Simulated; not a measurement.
Base system: WS2 in the 2H-MoS2 type structure (space group P6_3/mmc, No. 194; layered, stacked along the Cartesian z axis).

```
WS2
1.0
    3.16997     0.00000     0.00000
   -1.58498     2.74527     0.00000
    0.00000     0.00000    12.49180
W S
2 4
Direct
  0.33333   0.66667   0.25000
  0.66667   0.33333   0.75000
  0.33333   0.66667   0.62490
  0.66667   0.33333   0.12490
  0.66667   0.33333   0.37510
  0.33333   0.66667   0.87510
```

Computed with Kohn–Sham DFT with the r2SCAN+rVV10 functional, run with PAW and 500 eV plane waves, no spin-orbit coupling.

Base values:

- Band gap = 1.13 eV
- Shortest interatomic distance = 2.407 Å

Modification: the layers are restacked (two layers a cell, second turned by 180° and shifted by a/√3 one way, start P6_3/mmc; a/√3 is a third of the long diagonal of a hexagonal layer's cell, and shifts in brackets are in units of the in-plane vectors) and relaxed.

Starting cell:

```xyz
6
Lattice="-1.5850 -2.7453 0.0000 -1.5850 2.7453 0.0000 0.0000 0.0000 -12.4918" Properties=species:S:1:pos:R:3 pbc="T T T"
S     -1.5850    -0.9151     0.0000
W     -1.5850     0.9151   -10.9291
S     -1.5850    -0.9151    -9.3663
S     -1.5850    -0.9151    -6.2459
W      0.0000     0.0000    -4.6832
S     -1.5850    -0.9151    -3.1204
```

**Question.** How does this affect the band gap, energy relative to the base and shortest interatomic distance?

**Answer.** The band gap rises by 0.35 eV, from 1.13 eV to 1.48 eV; the energy grows by 24 meV/atom; the shortest interatomic distance hardly moves (2.407 Å against 2.406 Å).

With W present, leaving out spin-orbit coupling can change the band edges. Stability against distortions was not tested.
